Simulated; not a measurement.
We consider cubic perovskite PbTiO3 (cubic high-temperature phase), described by PBE-D4 (PAW).

Numerical settings: plane-wave cutoff 520 eV, 8×8×8 k mesh, Fermi–Dirac smearing 0.01 eV, no spin polarisation, scalar-relativistic PAW data made under PBE.

Equation-of-state points:

```json
[
 {"V (Å³/atom)": "11.529", "E − E_lowest (meV/atom)": "27.73", "P (GPa)": "12.74"},
 {"V (Å³/atom)": "11.774", "E − E_lowest (meV/atom)": "11.88", "P (GPa)": "8.04"},
 {"V (Å³/atom)": "12.020", "E − E_lowest (meV/atom)": "2.87", "P (GPa)": "3.81"},
 {"V (Å³/atom)": "12.265", "E − E_lowest (meV/atom)": "0.00", "P (GPa)": "0.01"},
 {"V (Å³/atom)": "12.510", "E − E_lowest (meV/atom)": "2.65", "P (GPa)": "-3.41"},
 {"V (Å³/atom)": "12.755", "E − E_lowest (meV/atom)": "10.27", "P (GPa)": "-6.48"},
 {"V (Å³/atom)": "13.001", "E − E_lowest (meV/atom)": "22.34", "P (GPa)": "-9.23"}
]
```

Q: Fit the third-order Birch–Murnaghan equation and give B0 and B′.

A: V0 = 12.265 Å³/atom, B0 = 180 GPa, B′ = 4.3 (fit to the energies at full precision).

Measured, for comparison: equilibrium volume per atom 12.14 Å³/atom (0 K, cubic phase extrapolated to 0 K; as tabulated in Bilc et al. (2008), arXiv:0805.0753). Computed (rounded) less measured: equilibrium volume per atom +1.1 %.

Note: the relaxation could not lower the start's symmetry, so the cell can be a saddle point above a distorted one.

Spin–orbit coupling is not included; it can shift volumes and moduli of such heavy elements.

The program is a first-principles code.
